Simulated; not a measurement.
A periodic model of liquid or glassy (it is in mid-quench) gallium oxide (Ga₂₀O₃₀): The frame is taken from the quench, at a set temperature of 1740 K (mean kinetic temperature of the ramp that ends there 1658 K), run with the CHGNet potential and a short-range wall. O atoms were pushed apart under 1.9 Å during the dynamics, to hinder bonds among them. The volume is set by the preparation, not predicted. It is a model cell: composition and starting density were chosen by hand, and all elements were melted together. The stretch lasted under a few ps.

```xyz
50
Lattice="8.7382 0.0000 0.0000 0.0000 8.7382 0.0000 0.0000 0.0000 8.7382" Properties=species:S:1:pos:R:3 pbc="T T T"
Ga     5.2997     6.1164     7.0822
Ga     0.5950     5.9456     8.0704
Ga     7.9630     3.9789     2.0645
Ga     3.6902     6.4991     0.8806
Ga     7.6414     5.9754     5.3326
Ga     2.0367     4.5788     5.2929
Ga     4.4302     3.0807     0.3189
Ga     3.6865     0.0249     3.3310
Ga     3.5574     5.3155     2.9717
Ga     6.8778     0.0455     5.2720
Ga     2.2907     0.3981     0.2638
Ga     1.0914     7.5080     4.1497
Ga     4.8346     4.0134     5.5491
Ga     6.9234     7.7721     8.2568
Ga     1.1740     0.9766     5.8150
Ga     6.3922     1.4450     2.4691
Ga     7.1356     7.0314     1.9997
Ga     1.3885     3.0533     8.0820
Ga     8.3698     2.8989     4.9901
Ga     6.7182     2.2978     7.6232
O      0.4869     4.1511     0.6119
O      4.9441     7.2777     8.3258
O      8.2719     2.6685     6.9128
O      0.9567     0.9740     7.6895
O      1.9382     5.8711     3.5688
O      4.0027     5.4046     6.0501
O      1.6659     2.5663     5.1586
O      3.5467     4.4601     1.2808
O      8.3957     0.6192     5.0363
O      2.2896     7.3602     0.1827
O      8.1975     7.6872     3.3909
O      1.8970     4.7136     7.2307
O      8.3050     7.2097     0.3335
O      8.6100     4.8082     4.2123
O      6.8395     5.1145     1.6488
O      2.4209     8.5824     4.7140
O      5.2767     3.3346     7.1883
O      3.0473     2.3112     8.4747
O      7.2350     5.6856     7.2944
O      4.4724     7.0981     2.5716
O      6.2253     0.4186     7.0609
O      6.1283     8.6285     1.5022
O      3.4337     3.9522     4.1997
O      7.8350     2.3596     3.2294
O      6.2697     7.0073     5.2920
O      3.1143     0.9027     1.9339
O      5.2702     0.8225     3.9840
O      6.4823     3.7684     4.9548
O      0.5546     6.6691     5.9670
O      6.2623     2.4114     0.7133
```

The numbers are results of PBE, scalar-relativistic without spin-orbit coupling (plane waves to 420 eV, PAW), not measurements. Sampling: one k-point at (1/4, 1/4, 1/4); Fermi-Dirac width 0.1 eV; no spin polarisation.

What static pressure (without the ions' kinetic part) does the frame have on this sampling and cutoff?

3.10 GPa

Give the DFT forces beside those of the CHGNet potential, and the mean absolute difference of the components.


```
atom     Fx     Fy     Fz  Fx CHGNet  Fy CHGNet  Fz CHGNet
----  -----  -----  -----  ---------  ---------  ---------
Ga1    1.23  -1.22  -2.73       1.10      -1.27      -2.48
Ga2   -0.24  -0.60  -1.02      -0.35      -0.67      -0.91
Ga3    3.49  -2.68   1.92       3.10      -2.53       1.76
Ga4    1.74   0.70  -1.02       1.63       0.39      -0.76
Ga5    2.48  -3.39   0.27       2.26      -2.83       0.57
Ga6   -1.25   0.92  -0.41      -0.81       0.73      -0.31
Ga7    3.31   1.70   0.32       2.93       1.59       0.42
Ga8    1.55  -0.44   0.99       1.52      -0.12       0.54
Ga9    0.42  -0.50   1.71       0.46      -0.43       1.13
Ga10  -6.46  -2.11   0.13      -5.81      -1.67      -0.19
Ga11   0.42   2.28   0.42       0.34       2.08       0.70
Ga12  -0.60  -3.02   0.32      -0.41      -2.84       0.44
Ga13   1.74  -3.74  -2.85       1.41      -3.08      -2.59
Ga14  -3.58   2.52  -1.97      -3.55       2.13      -1.60
Ga15   2.92  -0.82   2.06       2.53      -0.80       1.65
Ga16  -0.16  -0.94   0.36      -0.49      -1.01       0.50
Ga17   0.42  -0.69   1.05       0.45      -0.56       0.80
Ga18  -1.44   0.34  -0.47      -1.28       0.32      -0.29
Ga19  -1.65   2.25  -0.62      -1.29       1.58      -0.58
Ga20  -0.82  -0.94  -0.28      -0.69      -0.98      -0.30
O21   -0.06  -0.06   0.21       0.08       0.14      -0.12
O22   -0.16  -0.12   1.82       0.03      -0.23       1.58
O23    1.27   1.46  -0.67       1.09       1.49      -0.71
O24    1.90  -0.52   1.63       2.01      -0.50       1.47
O25   -0.07   1.39   0.40       0.07       1.49       0.53
O26   -1.09   3.76   1.56      -0.84       3.52       1.44
O27   -1.38   1.65   0.10      -1.73       1.68       0.19
O28    0.80   2.20  -0.46       1.06       2.25      -0.36
O29    2.82   2.25  -0.79       2.69       2.25      -0.19
O30   -1.12  -1.85  -0.46      -1.00      -1.55      -0.41
O31   -0.93  -0.90  -1.19      -1.21      -1.07      -1.76
O32   -1.25  -0.42   0.05      -1.25      -0.51      -0.06
O33    2.54  -0.32   2.02       2.06      -0.27       1.99
O34    0.56  -1.94   0.38       0.26      -2.22      -0.02
O35   -3.49   4.98  -0.22      -3.02       4.86       0.09
O36    0.06   0.70   0.54       0.00       0.61       0.55
O37   -1.04  -0.46   2.94      -1.05      -0.63       3.06
O38   -3.02  -2.82  -1.17      -2.82      -2.64      -1.14
O39   -1.08   0.68  -0.03      -1.07       0.63       0.12
O40   -1.49  -2.32  -0.19      -1.94      -2.50      -0.15
O41    1.53   0.40   0.51       1.66       0.53       0.36
O42    2.11  -1.49  -0.87       2.46      -1.57      -0.80
O43    1.64  -0.92  -0.44       1.66      -0.68      -0.35
O44    0.05   0.54  -2.80       0.10       0.63      -2.81
O45   -2.75   2.05   0.03      -2.69       1.80       0.13
O46   -1.33   0.31  -2.22      -1.36       0.16      -2.12
O47    1.60   0.42   0.02       1.55       0.33       0.26
O48    0.51   0.09  -0.40       0.78       0.44      -0.40
O49    0.57   0.92   0.15       0.63       0.85       0.27
O50   -1.21   0.69   1.34      -1.23       0.67       0.85
```
(forces in eV/Å)
Mean absolute difference 0.187 eV/Å against an r.m.s. DFT component of 1.68 eV/Å.
